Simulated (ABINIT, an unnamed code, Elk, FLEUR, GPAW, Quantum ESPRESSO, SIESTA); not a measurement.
One structure in several programs: MnFe2N2 (P-3m1, 5 atoms in the cell)

Self-consistent single point.

```xyz
5
Lattice="2.9358 0.0000 0.0000 -1.4679 2.5425 0.0000 0.0000 0.0000 6.3850" Properties=species:S:1:pos:R:3 pbc="T T T"
Mn     0.0000     0.0000     3.1925
Fe     1.4679     0.8475     1.0676
Fe     0.0000     1.6950     5.3174
N      1.4679     0.8475     4.5130
N      0.0000     1.6950     1.8720
```
Moments meant for the start (each program seeds them in its own way; μB, in the order of the atoms Mn Fe Fe N N): 4.0 0.0 0.0 0.0 0.0.

All programs got the same cell, k-point mesh and kind of occupations, and the same starting moments (in the unnamed code's words: kpoints.mp_grid.grid = 8 8 4; magnetization.spin_polarized = true; scf.occupations.method = fermi_dirac; scf.occupations.width = 0.1 eV); potentials, basis and cutoffs are each program's usual ones.

```tsv
code	model	largest force (eV/Å)	size of the net moment (μB/atom)	k-points	cutoff
ABINIT	LDA (PW92), norm-conserving pseudopotentials (PseudoDojo nc-sr-04 LDA standard)	1.048	0.55	35	48 Ha
SIESTA	LDA PW92, numerical atomic orbitals DZP, PseudoDojo LDA standard norm-conserving potentials (rewritten from UPF to PSML)	0.793	0.55	150	grid 400 Ry
Elk	LDA (PW92), all-electron FP-LAPW, Elk's shipped species files, APW+lo basis with extra local orbitals	–	0.54	35	rgkmax 7.5
Quantum ESPRESSO	LDA (PZ), GBRV 1.5 ultrasoft (LDA) pseudopotentials	1.038	0.56	35	50 Ry
GPAW	LDA (Perdew-Wang 92), GPAW PAW datasets LDA (gpaw-data 1.0.1)	0.973	0.54	35	950 eV
FLEUR	LDA (Vosko-Wilk-Nusair), all-electron FLAPW (FLEUR), scalar-relativistic valence	1.131	0.55	35	Kmax 4.8 1/bohr
unnamed code	LDA (PW92), PAW files made with PBE	1.087	0.55	35	420 eV
```

Size of the force on each atom (eV/Å): Sizes of forces hide their directions.

```csv
code,Mn1,Fe2,Fe3,N4,N5
ABINIT,0.000,1.048,1.048,0.383,0.383
SIESTA,0.000,0.793,0.793,0.308,0.308
Quantum ESPRESSO,0.000,1.038,1.038,0.371,0.371
GPAW,0.000,0.973,0.973,0.278,0.278
FLEUR,0.000,1.131,1.131,0.376,0.376
unnamed code,0.000,1.087,1.087,0.378,0.378
```

A dash marks a value that a program does not give, or that is left out as unsure.

The spread over the programs that give each value: largest force within 0.338 eV/Å; size of the net moment within 0.02 μB/atom.

The starting cell comes from a database of computed structures (which also holds hypothetical and non-ambient phases and stackings), without a prior relaxation at this level. Its lattice was rescaled by a random factor within 2.5 % of one. On the unnamed code's run: Only Mn was given a starting moment; Fe started from zero and ended with small moments parallel to that of Mn. Other magnetic states, with moments set on Fe as well, were not tried, so this may not be the ground state. In the base run, with a pressure of about -29 GPa the cell is away from its equilibrium volume at this level. In the base run, forces exceed 1 eV/Å.

### Question
Why do the programs differ, and what cannot be compared?

### Answer
Differences of this kind can come from the potentials, where these differ, and from what each basis and cutoff leave unconverged. The valence holds different numbers of electrons (ABINIT 57, SIESTA 57, Quantum ESPRESSO 57, GPAW 41, FLEUR 57, the unnamed code 57). The zero of total energies and Fermi levels follows the potentials and each program's conventions, so they are not compared here. SIESTA uses small atom-centred bases, whose incompleteness enters pressures, forces and empty levels differently from a plane-wave cutoff. Elk and FLEUR treat all electrons, but the usual bases taken here (sphere radii, linearisation, local orbitals, empty states) were not tested for convergence, so the values are no reference for the others. The same LDA comes in different parametrisations, which differ slightly. Site moments depend on each program's spheres or projections; the total moment of the cell does not. The programs reduce the same mesh by symmetry to different extents, which changes the work and not the result. In the force vectors, SIESTA (by 0.251), GPAW (by 0.096) and FLEUR (by 0.088) lie more than 0.08 eV/Å from the median of the plane-wave programs.

Keys are those of the unnamed code.
